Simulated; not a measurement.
Input and output of a self-consistent single point for As (R-3m, 2 atoms in the cell) (unnamed code)

Level of theory: PBE, PAW files (plane waves; the unnamed code).

Input:

Unnamed-code input:
```yaml
crystal:
  lattice:
    - [1.877410, 1.083923, 3.704337]
    - [-1.877410, 1.083923, 3.704337]
    - [0.000000, -2.167846, 3.704337]
  atoms:
    - { symbol: As, position: [0.224430, 0.224430, 0.224430] }
    - { symbol: As, position: [0.775570, 0.775570, 0.775570] }
kpoints:
  mp_grid:
    grid: [11, 11, 11]
hamiltonian:
  xc: pbe
  pseudopotentials:
    paw: { folder: ./paw }
    kind: paw
scf:
  occupations:
    method: fermi_dirac
    width: 0.1 eV
output:
  forces: true
  eigenvalues: true
  stress: true
```

Output (repeated stretches shortened):

```
WARN basis.ecutwfc = 420 eV, the default
WARN dft: RAYON_NUM_THREADS=1 ignored (pool sized by the plan → 1); use --threads N
Pseudopotentials: kind: paw
Pseudopotential: As, paw, valence charge 15
Crystal: 2 atoms, lattice volume = 45.229 Å³
Basis set: ecut = 420 eV, 895 PW (Γ), exchange–correlation on 60×60×60 points (8 copies of the dense FFT grid, shifted against one another)
Bands: 19, of which v1, the nominal top of the filled ones, is band 15 counted from 1 (14 counted from 0)
Symmetry: 12 space group operations
Space group: R-3m (ITA 166), of the structure as read, at distance tolerance 3.6e-5 Å
k-points: 146 of 1331
Initial density: superposition of atomic densities (chi_scale 0.1, normalization cell)
Initial wavefunctions: pseudopotential atomic-orbital guess
Eigensolver: davidson
Functional: x = pbe(κ = 0.804, μ = 0.2195149727645171), c = pbe(β = 0.06672455060314922)
SCF iter   1: F=—  HF=-9712.289844 eV  |F-HF|=—  |Δ(HF+E_count)|=         —  Δρ=2.40e-2  dr2=1.71e-1  ethr=3.10e-3  ⟨swp⟩=5.4  Hψ=12932  notcnv=0
all-band conjugate gradients solve this SCF's bands
preconditioner: auto → Kerker (q_TF=auto, 2.548 Å⁻¹)
SCF iter   2: F=—  HF=-9712.285576 eV  |F-HF|=—  |Δ(HF+E_count)|=   4.27e-3  Δρ=1.54e-2  dr2=7.66e-2  ethr=5.71e-4  ⟨swp⟩=1.6  Hψ=4055  notcnv=0
SCF iter   3: F=—  HF=-9712.283020 eV  |F-HF|=—  |Δ(HF+E_count)|=   2.56e-3  Δρ=2.15e-3  dr2=3.08e-3  ethr=2.55e-4  ⟨swp⟩=2.0  Hψ=3304  notcnv=0
SCF iter   4: F=—  HF=-9712.282868 eV  |F-HF|=—  |Δ(HF+E_count)|=   1.52e-4  Δρ=1.22e-3  dr2=8.49e-4  ethr=1.03e-5  ⟨swp⟩=2.0  Hψ=4965  notcnv=0
SCF iter   5: F=—  HF=-9712.283259 eV  |F-HF|=—  |Δ(HF+E_count)|=   3.91e-4  Δρ=5.33e-4  dr2=1.75e-4  ethr=2.83e-6  ⟨swp⟩=3.0  Hψ=5061  notcnv=0
SCF iter   6: F=—  HF=-9712.283397 eV  |F-HF|=—  |Δ(HF+E_count)|=   1.38e-4  Δρ=1.21e-4  dr2=9.67e-6  ethr=5.85e-7  ⟨swp⟩=3.0  Hψ=5225  notcnv=0
SCF iter   7: F=—  HF=-9712.283408 eV  |F-HF|=—  |Δ(HF+E_count)|=   1.12e-5  Δρ=3.18e-5  dr2=4.01e-7  ethr=3.22e-8  ⟨swp⟩=2.0  Hψ=3539  notcnv=0
SCF iter   8: F=-9712.283409 eV  HF=-9712.283409 eV  |F-HF|=2.89e-8  |Δ(HF+E_count)|=   6.33e-7  Δρ=7.82e-6  dr2=3.43e-8  ethr=3.33e-10  ⟨swp⟩=5.7  Hψ=12745  notcnv=0
SCF 1 converged in 8 iterations: F = -9712.283409 eV  dr2 = 3.43e-8
SCF converged after 8 iterations
Free energy (F): -9712.283409 eV
Harris-Foulkes:  -9712.283409 eV  (|F-HF|=2.89e-8)
Internal energy: -9712.274518 eV  (E = F + TS)
E sigma→0 (E₀):  -9712.278964 eV
Entropy (-TS):   -0.008891 eV (-4.445 meV/atom)
Fermi energy:    9.641878 eV
--- Per-component energies (eV) ---
  E_band       = -502.479985
  E_kinetic    = 192.797169
  E_local      = -3987.875386  (includes V_loc(G=0)·N_el)
  E_nonlocal   = -785.828710
  E_hartree    = 2224.847511
  E_xc         = -140.156566
  E_vxc        = -146.563963  (∫ρ·V_xc dr)
  E_paw        = -4026.837689  (= ΣΔE_a)
  E_vpaw       = -224.705543  (= ΣTr[D̂ρ^β])
  E_aug_tail   = -0.000010  (compensation charges beyond the density's cutoff)
  E_ewald      = -3189.220838
  E_smearing   = -0.008891  (= −TS)
  E_closure    = 0.000000  (closes the sum)
  Σ components = -9712.283409   (vs F -9712.283409, Δ=0.00e0)
--- Forces (eV/Å), atoms counted from 1 ---
  atom   1  As     0.00000000    -0.00000000     0.24970888
  atom   2  As    -0.00000000     0.00000000    -0.24970888
  max |Σ_I F_I| component: 5.55e-17 eV/Å
--- Stress (GPa, compression-positive) ---
        2.053403      -0.000000      -0.000000
       -0.000000       2.053403      -0.000000
       -0.000000      -0.000000       1.261355
  P = ⅓ Tr σ = 1.7894 GPa (17.894 kbar)
  The stress holds the Pulay correction. Without it, at fixed plane waves, as pw.x and ABINIT print it: P = 1.7627 GPa
--- Band table (eV; the first three rows and the last of 146) ---
  k-point 0: bands = ["-26.7599", "-26.7599", "-26.7184", "-26.7184", "-26.6841", "-26.6520", "-26.6520", "-26.6368", "-26.6081", "-26.6081", "-5.2802", "3.3042", "6.8722", "7.6778", "7.6778", "10.9635", "12.2602", "12.2602", "16.7495"]
  k-point 1: bands = ["-26.7593", "-26.7576", "-26.7177", "-26.7167", "-26.6837", "-26.6531", "-26.6520", "-26.6382", "-26.6100", "-26.6089", "-5.1718", "3.0192", "6.9430", "7.4297", "7.5693", "11.2745", "12.0463", "12.2427", "15.8980"]
  k-point 2: bands = ["-26.7577", "-26.7511", "-26.7155", "-26.7118", "-26.6826", "-26.6563", "-26.6522", "-26.6426", "-26.6153", "-26.6111", "-4.8494", "2.2303", "6.7152", "7.3096", "7.5255", "11.0414", "11.9638", "12.0821", "15.3676"]
  k-point 145: bands = ["-26.7528", "-26.7510", "-26.7152", "-26.7142", "-26.6818", "-26.6541", "-26.6530", "-26.6393", "-26.6181", "-26.6167", "-4.2230", "-0.1244", "6.6509", "7.6215", "9.5891", "10.4384", "10.9632", "12.2486", "17.1308"]
```

The run converged in 8 iterations.

The starting cell comes from a database of computed structures (which also holds hypothetical and non-ambient phases and stackings), without a prior relaxation at this level. The unnamed code's pressure includes its estimate of the finite-basis (Pulay) stress.
